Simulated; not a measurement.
Spinel ZnAl2O4 was calculated with r²SCAN (plane waves, PAW).

Settings: plane-wave cutoff 560 eV, 8×8×8 k mesh, Fermi–Dirac smearing 0.01 eV, scalar-relativistic PAW data made under PBE.

Shape and atoms are relaxed at each volume.

The direct gap at Γ against volume; x = 100 ln(V/9.415 Å³). One gap is withheld.

```json
[
 {"V (Å³/atom)": "9.039", "x": "-4.08", "gap (eV)": "5.087"},
 {"V (Å³/atom)": "9.227", "x": "-2.02", "gap (eV)": "4.926"},
 {"V (Å³/atom)": "9.415", "x": "0.00", "gap (eV)": "4.770"},
 {"V (Å³/atom)": "9.604", "x": "1.99", "gap (eV)": "4.618"},
 {"V (Å³/atom)": "9.792", "x": "3.93", "gap (eV)": "?"}
]
```

Fit a straight line to the rows shown, give the volume deformation potential and predict the withheld gap.

Means of the 4 rows: x̄ = -1.027, ȳ = 4.8502 eV. Σ(x − x̄)(y − ȳ) = -1.5811 and Σ(x − x̄)² = 20.464, so the slope is -0.0773 eV per unit of x, and dE_g/d ln V = -7.7 eV. At x = 3.93: 4.8502 + (-0.0773) × (3.93 − (-1.027)) = 4.467 eV. The run gives 4.470 eV, 0.003 eV above the line.

Note: the bulk modulus comes from volumes at which shape and atoms were relaxed.
